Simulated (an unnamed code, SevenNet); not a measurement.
## How the volume per atom of HfSiO4 (I4₁/amd, No. 141, 12 atoms in the cell; start mp-4609) moves with the method

No measured value is used here.

```
level (code)           value (Å³/atom)
---------------------  ---------------
SevenNet-l3i5                    10.98
LDA (unnamed code)                       ___
PBE (unnamed code)                       ___
PBEsol (unnamed code)                  10.77
PBE-D3(BJ) (unnamed code)              10.91
PBE-D4 (unnamed code)                  10.91
r²SCAN (unnamed code)                  10.78
r²SCAN-D4 (unnamed code)               10.73
r²SCAN+rVV10 (unnamed code)            10.71
```

Q: What belongs in the gaps?

A: 
- LDA (unnamed code), value (Å³/atom): 10.50
- PBE (unnamed code), value (Å³/atom): 11.07

Density-functional levels without +SOC have no spin–orbit coupling. SevenNet-l3i5, LDA, PBE, PBEsol, PBE-D3(BJ), PBE-D4, r²SCAN, r²SCAN-D4, r²SCAN+rVV10: the relaxation could not lower the start's symmetry, so the cell can be a saddle point above a distorted one. The unnamed code's density-functional and Hartree–Fock values are scalar-relativistic unless marked +SOC, with PAW data made under PBE.

Machine-learned potentials (SevenNet-l3i5) are trained on DFT data: a solid inside that data is no test of them.

A start named mp-… is a Materials Project structure, which need not be a measured phase.
